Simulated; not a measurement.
## A computed series for VN: response to strain

Take VN in the rock salt structure (space group Fm-3m, No. 225; ferromagnetic; relaxed with 0.1 eV smearing) as the base.

```xyz
2
Lattice="0.0000 2.0597 2.0597 2.0597 0.0000 2.0597 2.0597 2.0597 0.0000" Properties=species:S:1:pos:R:3 pbc="T T T"
N      0.0000     0.0000     0.0000
V      2.0597     2.0597     2.0597
```

Cartesian axes are those of the cell as printed.

Strains are applied to the cell and any free atomic positions relax; under biaxial strain the out-of-plane vector relaxes too; under stress the whole cell relaxes.

The values are results of r2SCAN (PAW; 500 eV plane waves; no SOC), earlier PAW set, not measurements.

Notes on the quantities. pressure: mean of the normal stresses, compression positive.

| change | space group | largest site moment | pressure | shortest interatomic distance |
|---|---|---|---|---|
| base | Fm-3m (No. 225) | 0.67 μB | 0.0 GPa | 2.060 Å |
| biaxial strain +3.17 %, plane normal [111], relaxed out of plane | R-3m (No. 166) | 1.00 μB | -6.4 GPa | 2.086 Å |
| isotropic strain −1.30 % | Fm-3m (No. 225) | 0.00 μB | 9.7 GPa | 2.033 Å |
| isotropic strain −1.28 % | Fm-3m (No. 225) | 0.00 μB | 9.4 GPa | 2.033 Å |
| uniaxial strain ε_xx = −3.69 % | I4/mmm (No. 139) | 0.00 μB | 10.2 GPa | 1.984 Å |
| uniaxial strain ε_yy = +2.55 % | I4/mmm (No. 139) | 0.92 μB | -3.9 GPa | 2.060 Å |
| uniaxial strain ε_zz = −0.15 % | I4/mmm (No. 139) | 0.65 μB | 0.3 GPa | (withheld) |
| uniaxial stress, 8 GPa tension along z | I4/mmm (No. 139) | 0.88 μB | – | (withheld) |
| tensor shear ε_xz = −1.95 % | Immm (No. 71) | 0.73 μB | (withheld) | 2.060 Å |
| tensor shear ε_xy = −1.48 % | Immm (No. 71) | 0.71 μB | 0.6 GPa | 2.060 Å |

Question: Complete the table.

Answer: 
- uniaxial strain ε_zz = −0.15 %, shortest interatomic distance: 2.057 Å
- uniaxial stress, 8 GPa tension along z, shortest interatomic distance: 2.055 Å
- tensor shear ε_xz = −1.95 %, pressure: 0.9 GPa

Other magnetic orders, which the real material may have, were not ruled out. Stability under load was not tested beyond the relaxation. Starting moments died away, wholly or in part, for the base, isotropic strain −1.30 %, isotropic strain −1.28 % and uniaxial strain ε_xx = −3.69 %; another magnetic solution may exist.
